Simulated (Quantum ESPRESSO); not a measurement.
**Short convergence ladders for Ta₃W (I4mm, 4 atoms in the cell)**

```xyz
4
Lattice="2.2987 -2.2987 3.2508 2.2987 2.2987 3.2508 -2.2987 -2.2987 3.2508" Properties=species:S:1:pos:R:3 pbc="T T T"
Ta     0.0000    -2.2987     1.6254
Ta     0.0000    -6.8961     4.8763
Ta     0.0354    -4.6327     3.2508
W      0.0000     0.0000     0.0000
```

Base method: LDA (PZ), GBRV 1.5 ultrasoft (LDA) pseudopotentials (plane waves; Quantum ESPRESSO).

Base settings: ecutwfc = 40 Ry; ecutrho = 320 Ry; occupations = smearing; smearing = gauss; degauss = 0.0073499 Ry; potentials = {Ta: ta_lda_v1.uspp.F.UPF, W: w_lda_v1.2.uspp.F.UPF}; K_POINTS = automatic 4 4 4 0 0 0; conv_thr = 1e-10 Ry; mixing_beta = 0.7.

The count of work is k-points × plane waves × bands × iterations; it is no time. 

**Shifted k-point meshes**

On Ta3W (I4mm, 4 atoms in the cell): the same crystal, but in its face-centred primitive cell, with the lattice vectors (0, 3.2508, 3.2508), (3.2508, 0, 3.2508) and (3.2508, 3.2508, 0) Å. The meshes of this ladder refer to these vectors, so they don't give the same k-points in the cell shown above.

Only quantities that move along the ladder and can be compared are tabulated.

```tsv
K_POINTS	free energy less the last step's (meV/atom)	pressure (GPa)	largest difference of a force vector from the last step's (eV/Å)	count of work / last
automatic 2 2 2 1 1 1	159.92	-6.06	0.678	0.030
automatic 4 4 4 1 1 1	0.16	-9.28	0.042	0.20
automatic 6 6 6 1 1 1	-1.25	-9.28	0.021	0.63
automatic 7 7 7 1 1 1	0.00	-9.47	0.000	1.0
```

Coarsest K_POINTS that holds the free energy within 5 meV/atom of the last step, with all finer ones: automatic 4 4 4 1 1 1, at 0.20 of the last step's count of work; the step before is off by 160 meV/atom.

Coarsest K_POINTS that holds the pressure within 1 GPa of the last step, with all finer ones: automatic 4 4 4 1 1 1, at 0.20 of the last step's count of work; the step before is off by 3.4 GPa.

Coarsest K_POINTS that holds the forces within 0.01 eV/Å: not settled: the last two steps still differ by 0.021 eV/Å, over half the tolerance, so the ladder does not show it.

**The k-point mesh at a smearing width of 0.05 eV**

In this ladder: degauss = 0.0036749 Ry.

The second cell is the first with its lattice scaled by 0.98.

Only quantities that move along the ladder and can be compared are tabulated.

| K_POINTS | free energy less the last step's (meV/atom) | energy of the compressed cell less the first (meV/atom) | pressure (GPa) | largest difference of a force vector from the last step's (eV/Å) | count of work / last |
|---|---|---|---|---|---|
| automatic 3 3 3 0 0 0 | -3.16 | 10.01 | -8.63 | 0.297 | 0.091 |
| automatic 5 5 5 0 0 0 | 16.64 | 8.16 | -8.18 | 0.052 | 0.31 |
| automatic 7 7 7 0 0 0 | 1.93 | 1.98 | -9.26 | 0.066 | 0.67 |
| automatic 8 8 8 0 0 0 | 0.00 | 0.99 | -9.39 | 0.000 | 1.0 |

Coarsest K_POINTS that holds the forces within 0.02 eV/Å: not settled: the last two steps still differ by 0.066 eV/Å, over half the tolerance, so the ladder does not show it.

Coarsest K_POINTS that holds the pressure within 1 GPa of the last step, with all finer ones: automatic 7 7 7 0 0 0; the step before is off by 1.2 GPa.

Coarsest K_POINTS that holds the free energy within 5 meV/atom of the last step, with all finer ones: automatic 7 7 7 0 0 0; the step before is off by 17 meV/atom.

**The SCF threshold**

The mesh stays at the base's, so the ladder's end is converged at best in this setting alone.

Only quantities that move along the ladder and can be compared are tabulated.

| conv_thr | free energy less the last step's (meV/atom) | largest difference of a force vector from the last step's (eV/Å) | count of work / last |
|---|---|---|---|
| 0.0073 Ry | 3.65 | 0.300 | 0.13 |
| 7.3e-05 Ry | 0.01 | 0.052 | 0.40 |
| 1e-10 Ry | 0.00 | 0.000 | 0.73 |
| 7.3e-14 Ry | 0.00 | 0.000 | 1.0 |

Coarsest conv_thr that holds the forces within 0.02 eV/Å of the last step, with all finer ones: 1e-10 Ry; the step before is off by 0.052 eV/Å.

Coarsest conv_thr that holds the free energy within 2 meV/atom of the last step, with all finer ones: 7.3e-05 Ry, at 0.40 of the last step's count of work; the step before is off by 3.6 meV/atom.

On the base run: the starting cell comes from a database of computed structures (which also holds hypothetical and non-ambient phases and stackings), without a prior relaxation at this level. Its lattice was rescaled by up to half a per cent. One atom was moved a little off its site on purpose. Spin polarisation is off. In the base run, with a pressure of about -8 GPa the cell is away from its equilibrium volume at this level. Without a gap this mesh is coarse (it stands for a supercell whose shortest vector is 18 Å).
